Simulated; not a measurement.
Base system: GaN in the zinc blende structure (space group F-43m, No. 216; a = 4.549 Å). Axes: x, y, z lie along the cube axes.

Method: PBE (plane waves to 420 eV, PAW, no spin-orbit coupling).

Before the change:

```
Item                                Result
---------------------  -------------------
Electron mass               0.14 mₑ (at Γ)
Band gap                           1.54 eV
Valence-band top at Γ  0.00, 0.00, 0.00 eV
Gap character                  direct at Γ
```

It is then changed as follows: a pure shear with ε_xy = ε_yx = 0.0029, atoms relaxed at fixed cell.

What happens to the electron mass, stress, band gap, valence-band top at Γ and gap character?

The electron mass stays 0.14 mₑ (at Γ); the stress (xx, yy, zz, yz, xz, xy; compression positive) comes out as (0.01, 0.01, 0.00, 0.00, 0.00, -0.84) GPa; the band gap decreases by 0.02 eV to 1.52 eV; the valence-band top at Γ (three highest levels, from the VBM) becomes 0.00, -0.02, -0.04 eV (base: 0.00, 0.00, 0.00 eV); the gap character remains direct at Γ.

The cells carry an imposed strain or load. Masses are band curvatures over ±0.01 Å⁻¹ around the edge. Whether these cells are dynamically stable was not tested. This is not the structure that GaN has at room temperature and ambient pressure. k-point labels follow each cell's own Brillouin zone.

The program is a code for electronic structure.
